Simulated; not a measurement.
## Response to strain in Al2Au

The reference is Al₂Au (space group Fm-3m, No. 225; relaxed with 0.1 eV smearing).

```xyz
3
Lattice="0.0000 3.0016 3.0016 3.0016 0.0000 3.0016 3.0016 3.0016 0.0000" Properties=species:S:1:pos:R:3 pbc="T T T"
Al     1.5008     1.5008     1.5008
Al     4.5024     4.5024     4.5024
Au     0.0000     0.0000     0.0000
```

Cartesian axes are those of the cell as printed.

Strains are applied to the cell and any free atomic positions relax; under biaxial strain the out-of-plane vector relaxes too.

Level of theory: DFT with PBEsol, PAW potentials and a 420 eV plane-wave cutoff, spin-orbit coupling left out.

Candidates:
(a) biaxial strain −2.00 %, plane normal [001], relaxed out of plane
(b) biaxial strain −3.00 %, plane normal [001], relaxed out of plane
(c) biaxial strain −1.50 %, plane normal [001], relaxed out of plane
(d) biaxial strain −2.50 %, plane normal [001], relaxed out of plane

Notes on the quantities. energy relative to the base: free energy F.

Problem. Order them by energy relative to the base, lowest first.

Solution. (c) biaxial strain −1.50 %, plane normal [001], relaxed out of plane (+3.2 meV/atom), (a) biaxial strain −2.00 %, plane normal [001], relaxed out of plane (+5.7 meV/atom), (d) biaxial strain −2.50 %, plane normal [001], relaxed out of plane (+8.9 meV/atom), (b) biaxial strain −3.00 %, plane normal [001], relaxed out of plane (+13 meV/atom)

No phonon test of stability was made.
